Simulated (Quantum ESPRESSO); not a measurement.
Input and output of a relaxation of the atoms for rock-salt KI with one atom displaced (which lowers the symmetry to I4mm; 2 atoms in the cell) (Quantum ESPRESSO).

Method of the run: LDA (PZ), GBRV 1.5 ultrasoft (LDA) pseudopotentials (plane waves; Quantum ESPRESSO).

Input as run:

```fortran
&control
  calculation = 'relax',
  outdir = './tmp/',
  pseudo_dir = './',
  forc_conv_thr = 7.8e-04,
/
&system
  ibrav = 7,
  celldm(1) = 9.3999677533,
  celldm(3) = 1.414213562373,
  nat = 2,
  ntyp = 2,
  ecutwfc = 40,
  ecutrho = 200,
  occupations = 'smearing',
  smearing = 'fermi-dirac',
  degauss = 0.0036749,
/
&electrons
  conv_thr = 1.0d-9,
  mixing_beta = 0.4,
/
&ions
/
ATOMIC_SPECIES
K     39.0983  k_lda_v1.4.uspp.F.UPF
I    126.9045  i_lda_v1.uspp.F.UPF
ATOMIC_POSITIONS angstrom
K     0.1060659054   -0.1060659054    0.0000000000
I     0.0000000000   -4.9742487183    3.5173250000
K_POINTS automatic
6 6 6  0 0 0
```

Output, abridged:

```
     Self-consistent Calculation

     iteration #  1     ecut=    40.00 Ry     beta= 0.40

     Threshold (ethr) on eigenvalues was too large:
     Diagonalizing with lowered threshold

     total energy              =    -121.86300426 Ry
     estimated scf accuracy    <       0.08681599 Ry

     iteration #  2     ecut=    40.00 Ry     beta= 0.40

     total energy              =    -121.86772087 Ry
     estimated scf accuracy    <       0.00933112 Ry

     iteration #  3     ecut=    40.00 Ry     beta= 0.40
     c_bands:  1 eigenvalues not converged
     c_bands:  1 eigenvalues not converged
     c_bands:  1 eigenvalues not converged

     total energy              =    -121.87096247 Ry
     estimated scf accuracy    <       0.00127635 Ry

   [... 5 blocks of this kind left out ...]

     iteration #  9     ecut=    40.00 Ry     beta= 0.40

     total energy              =    -121.87135425 Ry
     estimated scf accuracy    <       0.00000001 Ry

     iteration # 10     ecut=    40.00 Ry     beta= 0.40
     End of self-consistent calculation

     the Fermi energy is     3.1611 ev

!    total energy              =    -121.87135430 Ry
     estimated scf accuracy    <          1.8E-10 Ry
     smearing contrib. (-TS)   =      -0.00000000 Ry
     internal energy E=F+TS    =    -121.87135430 Ry

     convergence has been achieved in  10 iterations

     Forces acting on atoms (cartesian axes, Ry/au):

     atom    1 type  1   force =    -0.00403382    0.00403382    0.00000000
     atom    2 type  2   force =     0.00403382   -0.00403382    0.00000000

     Total force =     0.008068     Total SCF correction =     0.000007

     BFGS Geometry Optimization
     Energy error            =      6.5E-05 Ry
     Gradient error          =      4.0E-03 Ry/Bohr

     number of scf cycles    =   1
     number of bfgs steps    =   0

   [... lines left out ...]
     the Fermi energy is     3.1597 ev
!    total energy              =    -121.87213149 Ry
     Total force =     0.000015     Total SCF correction =     0.000002
     bfgs converged in   9 scf cycles and   8 bfgs steps
   [... lines left out ...]
     (criteria: energy <  1.0E-04 Ry, force <  7.8E-04 Ry/Bohr)

     End of BFGS Geometry Optimization

     Final energy             =    -121.8721314852 Ry

     File ./tmp/pwscf.bfgs deleted, as requested
Begin final coordinates

ATOMIC_POSITIONS (angstrom)
K                0.0529163437       -0.0529163437        0.0000000000
I                0.0531495617       -5.0273982800        3.5173250000
End final coordinates

   JOB DONE.
```

The run converged.  The full log also holds: “WARNING: bfgs curvature condition failed, Theta= 0.837”. The full log also holds: “SCF correction compared to forces is large: reduce conv_thr to get better values”.

Summary of the result:
| Property | Result |
|---|---|
| Free energy E − TS | -1658.1548 eV |
| Top of the valence band (on the code's own zero) | 1.17 eV |
| Gap on the k-point mesh | 3.63 eV |
| Relaxation steps | 8 |

The starting cell has typed, rounded lattice constants, without a prior relaxation at this level. Its lattice was rescaled by up to half a per cent. For this run, on top of that: one atom moved by 0.15 angstrom. Spin-orbit coupling is off. The cell was held fixed, and the atoms went back to the rock-salt arrangement within the force threshold.

Cost on one core of a shared machine: roughly 4 min.
